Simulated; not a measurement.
Surface dipole of H on the unreconstructed (100) surface of rock-salt TiC (top plane C + Ti) against coverage, at the site 'top C', the lowest in the largest cell among the sites where it stayed whole and in place in three cells or more (slabs this thin don't tell apart sites within some 0.05 eV). Each cell holds one H; the change of the work function counts from the clean slab in the same cell, the adsorption energy from ½ H2(g) (no zero-point or thermal terms).

Calculation: PBE (plane waves to 420 eV, PAW).

Slabs of 4 planes (6.6 Å), the lower half held, dipole-corrected, Fermi-Dirac smearing 0.1 eV, no spin-orbit coupling.

```
area an adsorbate A (Å²)  k-mesh  Δφ (eV)  E_ads (eV)  height (Å)  moment of the cell (μB)
------------------------  ------  -------  ----------  ----------  -----------------------
84.5                         4x4    -0.31       -0.50        1.24                  no spin
37.6                         5x5    -0.69       -0.47        1.24                  no spin
18.8                        5x10    -1.38       -0.39        1.26                  no spin
9.4                        10x10    -2.38       -0.14        1.27                  no spin
```

Work out the dipole that each adsorbate adds along the outward normal, from the Helmholtz relation, and say how it changes with coverage.

A sheet of dipoles p at n = 1/A per area shifts the vacuum level, Δφ = −e n p/ε₀, so p = −ε₀ A Δφ/e with ε₀ = 0.005526 e/(V·Å) and 1 e·Å = 4.803 D. A = 84.5 Å²: p = 0.145 e·Å = 0.70 D. A = 37.6 Å²: p = 0.143 e·Å = 0.69 D. A = 18.8 Å²: p = 0.143 e·Å = 0.69 D. A = 9.4 Å²: p = 0.124 e·Å = 0.59 D. The dipole points out of the surface at the lowest coverage (positive end outward, lowering the work function) and keeps 85 % of that size in the densest layer.

Depolarisation. In Topping's model the dipoles weaken each other as p = p₀/(1 + κ α n^(3/2)), with κ near 9 for a square net and 11 × (√3/2)^(3/2) ≈ 8.9 for a triangular one, so 1/p is a line in n^(3/2). The least-squares line through the cells n × n (rows such as 2 × 1 have another κ) gives p₀ = 0.70 D and α = 0.6 Å³ (κ = 9); it meets the rows within 0 %, with 3 points for two parameters, which is no strong test.

Binding. From the thinnest to the densest layer E_ads moves by 0.36 eV: binding is weaker in the densest layer. The slabs are thin and the meshes differ from cell to cell, which leaves some hundredths of an eV open.
